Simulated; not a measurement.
The band gap in a series of structures.

Cell A: AlN (wurtzite, P6₃mc), 4 atoms in the cell, k-point mesh 12×12×8 on the run's own vectors.
```
CELL_PARAMETERS angstrom
      3.13021     0.00000     0.00000
     -1.56511     2.71084     0.00000
      0.00000     0.00000     5.01804
ATOMIC_POSITIONS crystal
  Al 0.66667 0.33333 0.49923
  Al 0.33333 0.66667 0.99923
  N  0.66667 0.33333 0.88077
  N  0.33333 0.66667 0.38077
```

Cell B: AlN (rock salt, Fm-3m), 2 atoms in the cell; this is a cell whose start was taken from, or built on, an entry of a structure database, and that this text hasn't matched to a measured one, k-point mesh 14×14×14 on the run's own vectors.
```
CELL_PARAMETERS angstrom
      0.00000     2.03526     2.03526
      2.03526     0.00000     2.03526
      2.03526     2.03526     0.00000
ATOMIC_POSITIONS crystal
  Al 0.50000 0.50000 0.50000
  N  0.00000 0.00000 0.00000
```

All numbers come from an electronic-structure code, plane waves with PAW, the program's default PAW set, cutoff 500 eV. The structures are at rest with PBE; other levels are single points on them. Neutral cells; Fermi-Dirac smearing of at most 0.05 eV in the solids, energies taken to zero width. The lattices are those relaxed with PBE, so at other levels the solids can be strained. A dispersion term ran beside these levels; it doesn't touch the electrons. Gaps are highest filled to lowest empty Kohn-Sham level on the run's k-point mesh, states of defects and surfaces included; edges off the mesh make the true gap smaller, and under 0.08 eV counts as none; a gap is called direct where the least direct separation is within 0.02 eV of it.

### Question
What does r2SCAN give for the band gap of each cell (eV)?

### Answer
```tsv
system	r2SCAN
A	4.67 (direct)
B	5.28 (indirect)
```

With r2SCAN the value of B exceeds that of A by 0.61 eV.
